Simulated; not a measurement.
SiH3 on the (0001) surface of wurtzite GaN (2x2 with 3 H on 4 top atoms; a constructed slab, bottom: 3 H on 4 bottom sites), one in a cell of 36 Å², started at the site 'top H #2'

Host crystal: wurtzite GaN, with a band gap (PBE, scalar-relativistic without spin-orbit coupling).

These are PBE (plane waves to 420 eV, PAW) values and carry that method's errors.

Slab: 50 atoms, 13.8 Å thick at the start with caps and adatoms under the adsorbate (thin: gaps and levels are the slab's own); k 4x4x1, smearing 0.01 eV, dipole-corrected; 23 atoms held, the rest relaxed; no symmetry held; spin-polarised, no spin-orbit, no U, no dispersion correction. The slab shows no gap over 0.04 eV on its mesh. The starting moment vanished. At the end no host atom lies within bonding distance. In PBE it is, or lies within 0.03 eV of, the lowest of the starts that converged.

The energy of the end state, in which the adsorbate took H from the surface and left as H4Si, against SiH4(g) − ½ H2(g) is 1.19 eV and the change of the step from the bottom to the top vacuum level, against the clean slab is -1.22 eV. The energy released by relaxation is 0.93 eV and the height of the binding atom over the mean of the host atoms within 0.3 Å of the top one is 2.289 Å. The largest move of a host atom comes out as 0.82 Å and the caution is the clean host was not checked against rearrangement in a larger or rattled cell.

A negative adsorption energy means that the adsorbate is more stable on the surface than in its reference.
